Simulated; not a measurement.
## What H interstitial (started 2.00 Å from the nearest host atom), symmetric start does to TiAl

Base system: a 16-atom supercell of TiAl (space group P4/mmm, No. 123; a = 2.824 Å, c = 4.071 Å) at its relaxed geometry.

Modification: one H atom is added in an open site, starting 2.00 Å from the nearest host atom, atoms relaxed at fixed cell.

Calculations: PBE, PAW, 420 eV (no SOC), earlier PAW set. Γ-centred 6×6×6 mesh, Fermi–Dirac width 0.05 eV.

```json
[
 {"quantity": "pressure", "base": "0.0 GPa", "changed": "0.9 GPa", "shift": "+0.95 GPa"},
 {"quantity": "largest displacement of a host atom from its site in the perfect cell", "base": "–", "changed": "0.12 Å", "shift": "–"},
 {"quantity": "final site of the added atom", "base": "–", "changed": "2 Ti at 1.91 Å and 4 Al at 2.08 Å (octahedral)", "shift": "–"}
]
```

Final structure:

```xyz
17
Lattice="5.6482 0.0000 -4.0706 0.0000 5.6482 -4.0706 0.0000 5.6482 4.0706" Properties=species:S:1:pos:R:3 pbc="T T T"
Al     1.4714     7.0009    -2.0353
Al     1.4714     4.2954     2.0353
Al     1.3866     1.4374    -2.0353
Al     1.3866     4.2107    -2.0353
Al     4.1768     4.2954    -2.0353
Al     4.2615     4.2107    -6.1059
Al     4.2615     7.0856    -2.0353
Al     4.1768     7.0009    -6.1059
Ti     0.0000     0.0000     0.0000
Ti     0.0000     2.8241     0.1245
Ti     0.0000     5.6482     0.0000
Ti     0.0000     8.4722    -0.1245
Ti     2.8241     2.8241    -4.0706
Ti     2.8241     2.8241     0.0000
Ti     2.8241     5.6482    -4.0706
Ti     2.8241     5.6482     0.0000
H      0.0000     2.8241     2.0353
```

In so small a cell the defect repeats every few ångströms: this is an ordered compound, not a dilute defect. The defect started on the symmetric site and kept its symmetry, so it may sit on a saddle. All final runs are without spin polarisation. The defect cell is not spin-polarised.
